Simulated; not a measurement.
**Ag2S: pressure series**

Base system: Ag₂S (space group Cmcm, No. 63; a = 4.6528 Å, b = 6.9352 Å, c = 7.2092 Å; a cell from a computed database, its experimental status unchecked).

Cell and atoms are relaxed at each pressure.

Computed with PBEsol (plane waves to 420 eV, PAW, no spin-orbit coupling), earlier PAW set.

Computed cases, in order: pressure −2 GPa; pressure −1 GPa; 0 GPa (base); pressure 0.9 GPa; pressure 2.1 GPa; pressure 4.5 GPa; pressure 9 GPa; pressure 15 GPa; pressure 22.5 GPa; pressure 30 GPa.

**Question.** Between which two neighbouring cases does the band gap open or close?

**Answer.** Between pressure 2.1 GPa (0.42 eV) and pressure 4.5 GPa (zero). The whole series: pressure −2 GPa: 0.57 eV; pressure −1 GPa: 0.74 eV; 0 GPa (base): 0.95 eV; pressure 0.9 GPa: 0.71 eV; pressure 2.1 GPa: 0.42 eV; pressure 4.5 GPa: zero; pressure 9 GPa: zero; pressure 15 GPa: zero; pressure 22.5 GPa: zero; pressure 30 GPa: zero.

A case with no gap was solved on a k-mesh chosen for an insulator, which is coarse for it. From pressure 4.5 GPa on, some axis ratios lie over 15 % from the base's, so the cell there is far from its starting form. Load acts through the strain it causes; cell and atoms are relaxed under it. Whether these cells are dynamically stable was not tested. No other phases were tried under pressure. The base started in Cm and relaxed to Cmcm at this level. The final runs are not spin-polarised. This is not the structure that Ag2S has at room temperature and ambient pressure. The zero gap from pressure 4.5 GPa on can be the functional's error rather than a property of the material.

The program is a code for electronic structure.
